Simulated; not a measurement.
The starting structures come from a database of crystals and need not be the phases stable at ambient conditions.

Tunnelling through a barrier is set by its complex band structure: the current falls as exp(−2κd) with the smallest κ.

Given:

```
LiNbO3
1.0
    5.72654     0.00000     0.00000
    0.84930     7.74607     0.00000
   -2.43862     3.87303     2.64243
Li Nb O
2 2 6
Cartesian
  2.01718   6.67858   2.64243
 -0.31857   8.81355   2.64243
 -0.66219   4.99154   2.64243
  4.79941   6.62756   0.00000
  4.62830   8.40545   0.69213
 -0.49108   3.21365   1.95029
  2.29632   3.01419   0.91446
  1.84090   8.60491   1.72796
  0.49645   5.87276   1.03583
  3.64077   5.74634   1.60659
```

Space group of this cell: R-3. The cell is taken as given; by r2SCAN its mean pressure is -8.8 GPa.

Transport runs along the normal of the first two printed cell vectors, the (110) plane of the conventional cell.

The gap is the functional's own. No spin-orbit coupling. Mid-gap values are interpolated on the energy grid. The smallest κ is sought on a coarse 6×4 mesh of in-plane wavevectors, so its place is only approximate.

Compute, with r2SCAN, the band gap and the smallest decay constant κ at mid-gap.

Gap 4.22 eV on a 12×12×12 mesh; κ = 0.441 1/Å, at (0.333, 0.000) of the in-plane reciprocal vectors. At the zone centre, at the nearest computed energy, the slowest state has κ = 0.46 1/Å.
